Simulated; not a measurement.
Al (fcc), Σ17 (223) [1-10] symmetric tilt. One Sc atom replaces one Al atom in a bicrystal of 32 atoms (one solute to 34 Å² of one boundary, a high coverage); atoms relaxed, cell held. Energies count from the site farthest from both boundaries, which lies only 3.9 Å away; negative means that the solute is drawn to the site. The cell is neutral. k-points: Γ-centred 3×11×2 mesh; occupations: Fermi-Dirac, 0.10 eV; spin polarisation not allowed. No spin-orbit coupling.

Sites tried, by distance from the nearest boundary plane (Å): 0.05, 0.34, 0.89, 1.37.

Question: Does Sc segregate by PBE, and with what energy at each site?

Answer: 0.05 Å: -0.16 eV; 0.34 Å: -0.07 eV; 0.89 Å: -0.05 eV; 1.37 Å: 0.20 eV. The most favoured site tried binds it by 0.16 eV.
